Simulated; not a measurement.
Rutile ZnF₂, treated with PBE0 (plane waves, PAW).

Run with plane-wave cutoff 460 eV, 6×6×8 k mesh (along the axes of the cell as run), Fermi–Dirac smearing 0.01 eV, scalar-relativistic PAW data made under PBE.

Cell (measured lattice):

```cif
data_F4Zn2
_chemical_formula_sum 'Zn2 F4'
_space_group_name_H-M_alt 'P 1'
_space_group_IT_number 1
_cell_length_a 4.70400
_cell_length_b 4.70400
_cell_length_c 3.13400
_cell_angle_alpha 90.000
_cell_angle_beta 90.000
_cell_angle_gamma 90.000
loop_
_space_group_symop_operation_xyz
  'x, y, z'
loop_
_atom_site_label
_atom_site_type_symbol
_atom_site_fract_x
_atom_site_fract_y
_atom_site_fract_z
_atom_site_occupancy
Zn1 Zn 0.00000 0.00000 0.00000 1
Zn2 Zn 0.50000 0.50000 0.50000 1
F1 F 0.30240 0.30240 0.00000 1
F2 F 0.80240 0.19760 0.50000 1
F3 F 0.19760 0.80240 0.50000 1
F4 F 0.69760 0.69760 0.00000 1
```

Give the computed band gap.


band gap: 6.89 eV (on the SCF k mesh) (direct)

Measured, for comparison: band gap 7.5 ± 0.5 eV (temperature not stated, midpoint of the printed range; as tabulated in Kurzydłowski et al. (2020), arXiv:1912.01850). Computed (rounded) less measured: band gap not scored (a reference that its source doubts or gives as a wide range).

Note: cell and atoms aren't relaxed at this level (largest force component 0.05 eV/Å, pressure 1.6 GPa).

Computed values are for the static lattice.

The program is a first-principles code.
